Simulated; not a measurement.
Worked example: self-consistent single point of a (110) slab of AlN (cut from a parent of space group no. 216; 12 atoms in the cell).

Method: PBEsol, default PAW files made with PBE (plane waves).

The change in words: vacuum of 8 angstrom (first run: 14 Å); efield.axis: default → 3; efield.dipole_correction: default → true. Reference geometry:
```yaml
crystal:
  lattice:
    - [4.40190, 0.00000, 0.00000]
    - [0.00000, 3.11261, 0.00000]
    - [0.00000, 0.00000, 21.78149]
  atoms:
    - { symbol: Al, position: [0.00000, 0.75000, 0.39282] }
    - { symbol: Al, position: [0.50000, 0.25000, 0.32137] }
    - { symbol: Al, position: [0.00000, 0.75000, 0.53573] }
    - { symbol: Al, position: [0.50000, 0.25000, 0.46427] }
    - { symbol: Al, position: [0.00000, 0.75000, 0.67863] }
    - { symbol: Al, position: [0.50000, 0.25000, 0.60718] }
    - { symbol: N, position: [0.25000, 0.75000, 0.32137] }
    - { symbol: N, position: [0.75000, 0.25000, 0.39282] }
    - { symbol: N, position: [0.25000, 0.75000, 0.46427] }
    - { symbol: N, position: [0.75000, 0.25000, 0.53573] }
    - { symbol: N, position: [0.25000, 0.75000, 0.60718] }
    - { symbol: N, position: [0.75000, 0.25000, 0.67863] }
```

Reference input (self-consistent single point, DFT, PBEsol, plane waves, default PAW files made with PBE): basis.ecutwfc = 420 eV; kpoints.mp_grid.grid = 5 7 1; hamiltonian.xc = pbesol; hamiltonian.pseudopotentials = {kind: paw} (the program's default PAW files); scf.occupations.method = fermi_dirac; scf.occupations.width = 0.05 eV. This run's input differs from it in these lines:

Input:
```diff
@@ -5,16 +5,16 @@
     - [0.000000, 3.112613, 0.000000]
-    - [0.000000, 0.000000, 21.781488]
+    - [0.000000, 0.000000, 15.781480]
   atoms:
-    - { symbol: Al, position_ang: [0.000000, 2.334460, 8.556291] }
-    - { symbol: Al, position_ang: [2.200950, 0.778153, 7.000004] }
-    - { symbol: Al, position_ang: [0.000000, 2.334460, 11.668888] }
-    - { symbol: Al, position_ang: [2.200950, 0.778153, 10.112600] }
-    - { symbol: Al, position_ang: [0.000000, 2.334460, 14.781484] }
-    - { symbol: Al, position_ang: [2.200950, 0.778153, 13.225197] }
-    - { symbol: N, position_ang: [1.100475, 2.334460, 7.000004] }
-    - { symbol: N, position_ang: [3.301425, 0.778153, 8.556291] }
-    - { symbol: N, position_ang: [1.100475, 2.334460, 10.112600] }
-    - { symbol: N, position_ang: [3.301425, 0.778153, 11.668888] }
-    - { symbol: N, position_ang: [1.100475, 2.334460, 13.225197] }
-    - { symbol: N, position_ang: [3.301425, 0.778153, 14.781484] }
+    - { symbol: Al, position_ang: [0.000000, 2.334460, 5.556280] }
+    - { symbol: Al, position_ang: [2.200950, 0.778153, 4.000005] }
+    - { symbol: Al, position_ang: [0.000000, 2.334460, 8.668877] }
+    - { symbol: Al, position_ang: [2.200950, 0.778153, 7.112603] }
+    - { symbol: Al, position_ang: [0.000000, 2.334460, 11.781475] }
+    - { symbol: Al, position_ang: [2.200950, 0.778153, 10.225200] }
+    - { symbol: N, position_ang: [1.100475, 2.334460, 4.000005] }
+    - { symbol: N, position_ang: [3.301425, 0.778153, 5.556280] }
+    - { symbol: N, position_ang: [1.100475, 2.334460, 7.112603] }
+    - { symbol: N, position_ang: [3.301425, 0.778153, 8.668877] }
+    - { symbol: N, position_ang: [1.100475, 2.334460, 10.225200] }
+    - { symbol: N, position_ang: [3.301425, 0.778153, 11.781475] }
 basis:
@@ -26,2 +26,5 @@
   pseudopotentials: { kind: paw }
+efield:
+  axis: 3
+  dipole_correction: true
 scf:
@@ -31,3 +34,2 @@
   eigenvalues: true
-  stress: true
```

Output (repeated stretches shortened):

```
SCF iter   1: F=—  HF=-5430.390016 eV  |F-HF|=—  |Δ(HF+E_count)|=         —  Δρ=8.21e-3  dr2=1.43e-1  ethr=1.77e-3  p=0.000 e·Å  D=7.22e-14 V/Å  ΔV_dip=-0.00 eV  dr2_dipole=1.11e-7  V_vac-E_F(+/−)=4.12/4.14 eV  ⟨swp⟩=8.9  Hψ=2554  notcnv=0  defer=19
all-band conjugate gradients solve this SCF's bands
efield: sawtooth ramp at fractional position 0.9500 (placed from the atoms, in the widest stretch of the axis that holds none …
   [... lines left out ...]
WARN: efield: at this solve's end the planar-averaged density reaches 2.80e-3 e/Å³ inside the ramp window [0.8866, 0.1134] (bound 1e-5 e/Å³) …
SCF 1 converged in 8 iterations: F = -5430.353688 eV  dr2 = 2.58e-8
Free energy (F): -5430.353688 eV
Internal energy: -5430.353688 eV  (E = F + TS)
E sigma→0 (E₀):  -5430.353688 eV
Entropy (-TS):   -0.000000 eV (-0.000 meV/atom)
Fermi energy:    3.030750 eV
Dipole field:    D = -0.000002 V/Å  (p = -0.000003 e·Å, saw-weighted, corrected)
Work function:   Φ+ = withheld (plateau slope 2.4e-1 eV/Å)   Φ− = withheld (plateau slope 1.5e-1 eV/Å)
Levels:          The Fermi level and band energies are counted from a zero that moves with the ramp; work functions are not
Vacuum region:   at the solve's end the planar-averaged density reaches 2.80e-3 e/Å³ inside the ramp window [0.8866, 0.1134] (bound 1e-5 e/Å³)
--- Forces (eV/Å), atoms counted from 1 ---
  atom   1  Al     0.48841414     0.00000000    -0.65659991
   [... lines left out ...]
  atom   6  Al     0.48841311     0.00000000     0.65659533
  atom   7  N      1.83779127     0.00000000    -0.53154435
  atom   8  N      0.43553065     0.00000000    -0.51478920
  atom   9  N      0.00591316     0.00000000     0.29560046
  atom  10  N      0.00591307     0.00000000    -0.29559419
  atom  11  N      0.43553160     0.00000000     0.51479316
  atom  12  N      1.83779172     0.00000000     0.53154864
```

The run converged in 8 iterations. Against the reference run the free energy stays essentially unchanged (within 1 meV/atom), the largest force stays at 3.144 eV/Å and the gap on the mesh goes from 1.410 to 1.391 eV.

The starting cell has typed, rounded lattice constants, without a prior relaxation at this level. The slab is cut from that crystal, and its faces are unrelaxed. Its lattice was rescaled by up to half a per cent. Spin polarisation is off, though cut faces can carry moments; a gap of a slab can lie between surface states. Forces in this geometry exceed 1 eV/Å.
